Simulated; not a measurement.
rock salt PbSe, (110) cell, strained to PbTe (held in plane at the lattice of PbTe): strain +5.66 and +5.65 % in plane, -3.73 % along the normal after relaxing.

```yaml
crystal:
  lattice:
    - [4.64529, 0.00000, 0.00000]
    - [0.00000, 6.56870, 0.00000]
    - [0.00000, 0.00000, 4.23240]
  atoms:
    - { symbol: Pb, position: [0.00000, 0.00000, 0.00000] }
    - { symbol: Se, position: [0.00000, 0.50000, 0.00000] }
    - { symbol: Pb, position: [0.50000, 0.50000, 0.50000] }
    - { symbol: Se, position: [0.50000, 0.00000, 0.50000] }
```

Levels used, each named beside its values: PBE (plane waves to 420 eV, PAW); r2SCAN (plane waves to 500 eV, PAW); PBE with spin-orbit coupling (plane waves to 420 eV, PAW); HSE06 (plane waves to 420 eV, PAW); HSE06 with spin-orbit coupling (plane waves to 420 eV, PAW). Geometries and values that name no level are of the first. Values not marked SOC have no spin–orbit coupling. Its k-point mesh 7×5×7, Fermi–Dirac width 0.01 eV. HSE06 ran on meshes of its own (4×3×5, 4×3×4); its edges and gaps are taken over the mesh and over extra points off it, mostly where PBE has its edges.

All levels ran on one geometry.

```csv
level,mesh,gap (eV),valence edge over the mean potential (eV),conduction edge (eV)
PBE,7×5×7,0.18,2.26,2.43
r2SCAN,7×5×7,0.44,2.09,2.53
HSE06,4×3×5,___,___,___
PBE+SOC,7×5×7,"closed, bands overlapping by 0.3",–,–
HSE06+SOC,4×3×4,___,–,–
```

Task: Some entries are withheld; supply them.

Result: 
- HSE06, gap (eV): 0.58
- HSE06, valence edge over the mean potential (eV): 1.97
- HSE06, conduction edge (eV): 2.55
- HSE06+SOC, gap (eV): under 0.05
